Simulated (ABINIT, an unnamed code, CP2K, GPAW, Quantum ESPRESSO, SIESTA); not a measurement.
# Cl₂ (Cmce, 4 atoms in the cell) computed with different codes at matched settings

Self-consistent single point.

```xyz
4
Lattice="3.2642 -2.0575 0.0000 3.2642 2.0575 0.0000 0.0000 0.0000 8.4024" Properties=species:S:1:pos:R:3 pbc="T T T"
Cl     3.2642    -1.5862     5.0814
Cl     3.2642     1.5862     3.3210
Cl     3.2642    -0.4712     0.8802
Cl     3.2642     0.4712     7.5222
```

Shared settings, as the unnamed code writes them: kpoints.mp_grid.grid = 9 9 4; scf.occupations.method = fermi_dirac; scf.occupations.width = 0.02 eV. Potentials and cutoffs stand in the table.

```csv
code,model,pressure (GPa),largest force (eV/Å),gap on the mesh (eV),cutoff
SIESTA,"GGA PBEsol, numerical atomic orbitals TZP, PseudoDojo PBEsol standard norm-conserving potentials (rewritten from UPF to PSML)",-2.73,1.092,2.215,grid 400 Ry
CP2K,"PBEsol, GPW, DZVP-MOLOPT-SR-GTH basis, GTH-PBE potentials (GTH_POTENTIALS)",0.24,0.509,2.085,grid 400 Ry
Quantum ESPRESSO,"PBEsol, SSSP 1.1.2 efficiency (PBE) pseudopotentials",0.06,0.343,2.203,40 Ry
unnamed code,"PBEsol, default PAW files made with PBE",0.04,0.324,2.193,420 eV
GPAW,"PBEsol, GPAW PAW datasets PBEsol (made by gpaw-setup)",0.05,0.400,2.190,600 eV
ABINIT,"PBEsol, PAW (JTH v2.0 PBE PAW, files made for PBE)",0.14,0.343,2.192,707 eV
```

Gaps are read on the mesh.

The spread over the programs that give each value: pressure within 2.97 GPa; largest force within 0.768 eV/Å; gap on the mesh within 0.130 eV.

SIESTA and CP2K use small atom-centred bases, whose incompleteness enters pressures, forces and empty levels differently from a plane-wave cutoff. The unnamed code's pressure is given at a fixed set of plane waves, as the other plane-wave codes print theirs. In the pressure, SIESTA (by 2.78) lies more than 1 GPa from the median of the plane-wave programs. In the largest force, SIESTA (1.092 eV/Å) and CP2K (0.509 eV/Å) lie above all four plane-wave programs (0.324 to 0.400 eV/Å).

The starting cell comes from a database of computed structures (which also holds hypothetical and non-ambient phases and stackings), without a prior relaxation at this level.

Keys are those of the unnamed code.
